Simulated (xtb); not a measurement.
xtb 6.7.1, GFN2-xTB: Zr(F)2(NMe2)2(OH2) (C[N](C)[Zr](<-[OH2])([F])([F])[N](C)C), 24 atoms. The geometry is a generated start, not checked to be a minimum at this level.

```json
{
 "run_flags": "--grad",
 "method": "GFN2-xTB",
 "--acc": "1 (default)",
 "--etemp (K)": "300 (default)",
 "basis_functions": "60",
 "valence_electrons": "64"
}
```

```xyz
24

Zr    -0.5434    -0.3233     1.0319
F      0.5676    -1.2007     2.3258
F     -2.2245     0.4124     1.6018
N      0.5329     1.3449     0.7844
C     -0.0749     2.5189     0.1891
C      1.9297     1.2281     0.4092
H      0.4301     3.4391     0.5351
H     -0.0124     2.5128    -0.9187
H     -1.1298     2.5720     0.4864
H      2.0666     1.1500    -0.6901
H      2.4997     2.1145     0.7398
H      2.3619     0.3433     0.8920
N     -0.6144    -1.1527    -0.7958
C      0.5804    -1.9593    -0.9869
C     -0.8231    -0.2740    -1.9298
H      0.4593    -2.6412    -1.8466
H      1.4798    -1.3369    -1.1877
H      0.7577    -2.5715    -0.0911
H      0.0658     0.3552    -2.1482
H     -1.0341    -0.8582    -2.8417
H     -1.6865     0.3727    -1.7328
O     -1.8024    -2.1841     1.7186
H     -2.5393    -1.5926     1.9439
H     -1.2466    -2.2693     2.5114
```

Charge 0 and multiplicity 1 are set for this test and not shown to be the ground state.

One run each on 1 thread. Values of broydamp tried: 0.02, 0.05, 0.1, 0.2, 0.4 (default), 0.6, 0.8, 1.

Task: How does the count of SCC iterations change with broydamp, and where is it least?

Result: Fewest SCC iterations, within one of each other: 0.4 (default) with 13, 0.6 with 13, 0.8 with 13, 1 with 13. The count rises to 21 at 0.02. All converge to one solution.

| broydamp | SCC iterations | end |
|---|---|---|
| 0.02 | 21 | same solution |
| 0.05 | 20 | same solution |
| 0.1 | 18 | same solution |
| 0.2 | 15 | same solution |
| 0.4 (default) | 13 | same solution |
| 0.6 | 13 | same solution |
| 0.8 | 13 | same solution |
| 1 | 13 | same solution |
